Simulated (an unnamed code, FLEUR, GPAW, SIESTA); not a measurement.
## One structure in several programs: NiO2 (P6_3/mmc, 6 atoms in the cell)

Self-consistent single point.

```xyz
6
Lattice="2.9122 0.0000 0.0000 -1.4561 2.5220 0.0000 0.0000 0.0000 10.5553" Properties=species:S:1:pos:R:3 pbc="T T T"
Ni     0.0000     0.0000     0.0000
Ni     0.0000     0.0000     5.2776
O      1.4561     0.8407     0.9403
O      0.0000     1.6813     9.6150
O      0.0000     1.6813     6.2179
O      1.4561     0.8407     4.3374
```
Moments meant for the start (each program seeds them in its own way; μB, in the order of the atoms Ni Ni O O O O): 2.0 2.0 0.0 0.0 0.0 0.0.

Shared settings, as the unnamed code writes them: kpoints.mp_grid.grid = 3 3 1; scf.occupations.method = fermi_dirac; scf.occupations.width = 0.1 eV. Potentials and cutoffs stand in the table.

```json
[
 {"code": "GPAW", "model": "PBEsol, GPAW PAW datasets PBEsol (made by gpaw-setup)", "largest force (eV/Å)": "0.714", "gap on the mesh (eV)": "1.062", "cutoff": "950 eV"},
 {"code": "FLEUR", "model": "PBEsol, all-electron FLAPW (FLEUR), scalar-relativistic valence", "largest force (eV/Å)": "1.093", "gap on the mesh (eV)": "1.046", "cutoff": "Kmax 4.8 1/bohr"},
 {"code": "unnamed code", "model": "PBEsol, PAW files made with PBE", "largest force (eV/Å)": "0.942", "gap on the mesh (eV)": "–", "cutoff": "default"},
 {"code": "SIESTA", "model": "GGA PBEsol, numerical atomic orbitals DZP, PseudoDojo PBEsol standard norm-conserving potentials (rewritten from UPF to PSML)", "largest force (eV/Å)": "0.755", "gap on the mesh (eV)": "1.003", "cutoff": "grid 300 Ry"}
]
```

A dash marks a value that a program does not give, or that is left out as unsure.

No gap is tabulated for the unnamed code: it is not read from that output, or partly filled or unconverged empty levels leave it unsure.

Gaps are read on the mesh. Another mesh or the band path gives a smaller gap, so these values are not converged in the mesh.

On the unnamed code's run: the starting moments vanished: the run ended non-magnetic, which need not be the lowest state. The program warned that a starting moment was not kept.

The spread over the programs that give each value: largest force within 0.379 eV/Å; gap on the mesh within 0.059 eV.

SIESTA uses small atom-centred bases, whose incompleteness enters pressures, forces and empty levels differently from a plane-wave cutoff. FLEUR treats all electrons, but the usual bases taken here (sphere radii, linearisation, local orbitals, empty states) were not tested for convergence, so the values are no reference for the others. 

On the base mesh (10 10 3) the same programs gave: the unnamed code pressure -15.17 GPa; FLEUR gap on the mesh 0.914 eV; SIESTA pressure -15.99 GPa, gap on the mesh 0.881 eV.

The starting cell comes from a database of computed structures (which also holds hypothetical and non-ambient phases and stackings), without a prior relaxation at this level.

Keys are those of the unnamed code.
